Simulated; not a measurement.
**Effect of tensor shear ε_xy = +1.14 % on BeTe**

The reference is BeTe in the zinc blende structure (space group F-43m, No. 216; a = 5.664 Å). Axes: x, y, z lie along the cube axes.

The change: a pure shear with ε_xy = ε_yx = 0.0114, atoms relaxed at fixed cell.

Computed with PBE (plane waves to 420 eV, PAW, no spin-orbit coupling). k-mesh 10×10×10 (Γ-centred); smearing 0.05 eV (Fermi–Dirac).

* **Space group**: Imm2 (No. 44) (base F-43m (No. 216))
* **Shortest interatomic distance**: 2.442 Å (base 2.452 Å)
* **Energy relative to the base (free energy F)**: +1.8 meV/atom
* **Pressure (mean of the normal stresses, compression positive)**: 0.03 GPa (base 0.01 GPa)
* **Band gap**: 1.91 eV (base 2.03 eV)
* **Gap character**: indirect, Γ → X
* **Smallest direct gap**: 3.41 eV (base 3.64 eV)
* **Valence-band top at Γ (three highest levels, from the VBM)**: 0.00, -0.09, -0.17 eV (base 0.00, 0.00, 0.00 eV)
* **Stress (xx, yy, zz, yz, xz, xy; compression positive)**: (0.04, 0.04, 0.00, 0.00, 0.00, -1.13) GPa

Final structure:

```yaml
crystal:
  lattice:
    - [0.03228, 2.83176, 2.83176]
    - [2.83176, 0.03228, 2.83176]
    - [2.86404, 2.86404, 0.00000]
  atoms:
    - { symbol: Be, position: [0.00130, 0.00130, 0.99870] }
    - { symbol: Te, position: [0.24870, 0.24870, 0.25130] }
```

Cost of the whole job for the changed cell (relaxation, final SCF and bands): very roughly 50 core-seconds.

Spin-orbit coupling, missing from the scalar runs, can matter with Te. The cells carry an imposed strain or load. Stability against distortions was not tested. k-point labels follow each cell's own Brillouin zone.

The program is a quantum-chemistry and plane-wave code.
